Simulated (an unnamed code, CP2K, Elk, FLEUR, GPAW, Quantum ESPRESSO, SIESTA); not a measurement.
# BaTiO3 (Pm-3m, 5 atoms in the cell) computed with different codes at matched settings

Self-consistent single point, at a second geometry (lattice scaled by 0.98). First geometry:

```xyz
5
Lattice="4.0000 0.0000 0.0000 0.0000 4.0000 0.0000 0.0000 0.0000 4.0000" Properties=species:S:1:pos:R:3 pbc="T T T"
Ba     0.0000     0.0000     0.0000
Ti     2.0000     2.0000     2.0000
O      2.0000     0.0000     2.0000
O      0.0000     2.0000     2.0000
O      2.0000     2.0000     0.0000
```

Shared settings, as the unnamed code writes them: kpoints.mp_grid.grid = 7 7 7; scf.occupations.method = fermi_dirac; scf.occupations.width = 0.01 eV. Potentials and cutoffs stand in the table.

```
code                                                                                                                                model  ΔF from the first geometry (meV/atom)           cutoff
----------------  -----------------------------------------------------------------------------------------------------------------------  -------------------------------------  ---------------
GPAW                                                                                         PBE, GPAW PAW datasets PBE (gpaw-data 1.0.1)                                   46.5           950 eV
Quantum ESPRESSO                                                         PBE, PseudoDojo stringent norm-conserving (PBE) pseudopotentials                                   36.6            95 Ry
FLEUR                                                                        PBE, all-electron FLAPW (FLEUR), scalar-relativistic valence                                   38.3  Kmax 4.7 1/bohr
SIESTA            GGA PBE, numerical atomic orbitals DZP, PseudoDojo PBE standard norm-conserving potentials (rewritten from UPF to PSML)                                   52.3      grid 400 Ry
unnamed                                                                                                            PBE, default PAW files                                   38.2           420 eV
CP2K                                                              PBE, GPW, DZVP-MOLOPT-SR-GTH basis, GTH-PBE potentials (GTH_POTENTIALS)                                   49.7      grid 600 Ry
Elk                                                          PBE, all-electron FP-LAPW, Elk's shipped species files, default APW+lo basis                                   41.0          default
```

For the unnamed code, the mean pressure implied by the energy change lies higher relative to the program's own computed pressures at the two geometries than it does for the other programs (by 0.6 GPa): a sign of finite-basis (Pulay) stress in the computed pressures, not of a larger energy change.

On the unnamed code's run: spin polarisation is off, so a magnetic state, if there is one, cannot be reached.

The spread over the programs that give each value: ΔF from the first geometry within 15.7 meV/atom. GPAW's value stands well above those of the other plane-wave programs and of both all-electron programs, for a reason not tested here.

SIESTA and CP2K use small atom-centred bases, whose incompleteness enters pressures, forces and empty levels differently from a plane-wave cutoff. FLEUR and Elk treat all electrons, but the usual bases taken here (sphere radii, linearisation, local orbitals, empty states) were not tested for convergence, so the values are no reference for the others. In the pressure, SIESTA (by 4.15) and CP2K (by 3.27) lie more than 1 GPa from the median of the plane-wave programs.

This mesh misses zone-boundary points where a band edge of such crystals can lie, so no gaps are given.

The starting cell has typed, rounded lattice constants, without a prior relaxation at this level. For this run, on top of that: lattice scaled by 0.98.

Left out of this page: ABINIT (with a known weakness of the program).

Keys are those of the unnamed code.
